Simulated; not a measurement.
**What strain tensor (xx, yy, zz, yz, xz, xy) = (+0.42, +1.01, +0.14, −0.40, +0.42, +0.51) % does to FeNi3**

The reference is FeNi$_{3}$ in the Cu3Au type structure (space group Pm-3m, No. 221; a = 3.514 Å; ferromagnetic; relaxed with 0.1 eV smearing). Axes: x, y, z lie along the cube axes.

The change: strain tensor (xx, yy, zz, yz, xz, xy) = (+0.42, +1.01, +0.14, −0.40, +0.42, +0.51) %, atoms relaxed at fixed cell.

Computed with r2SCAN (PAW; 500 eV plane waves; no spin-orbit coupling). Settings: 16×16×16 k-points, 0.1 eV Fermi–Dirac smearing.

The volume per atom rises by 0.17 Å³, from 10.85 Å³ to 11.02 Å³ and the space group changes from Pm-3m (No. 221) to P-1 (No. 2). The shortest interatomic distance falls by 0.003 Å (2.485 Å → 2.482 Å) and the energy grows by 3.0 meV/atom. The band gap remains zero and the magnetic state stays ferromagnetic. The largest site moment stays essentially unchanged (3.18 μB → 3.20 μB) and the stress (xx, yy, zz, yz, xz, xy; compression positive) comes out as (-3.0, -3.7, -2.6, 1.1, -1.2, -1.4) GPa.

Final structure:

```
CELL_PARAMETERS angstrom
      3.52906     0.01775     0.01458
      0.01775     3.54979    -0.01388
      0.01458    -0.01388     3.51922
ATOMIC_POSITIONS crystal
  Ni 0.00000 0.50000 0.50000
  Ni 0.50000 0.50000 0.00000
  Ni 0.50000 0.00000 0.50000
  Fe 0.00000 0.00000 0.00000
```

Cost of the whole job for the changed cell (relaxation, final SCF and bands): about 50 core-minutes (a rough figure).

The magnetic state is the one reached from the starting moments; the real material's order can differ, and small cells can't hold many antiferromagnetic ones. No phonon test of stability was made.
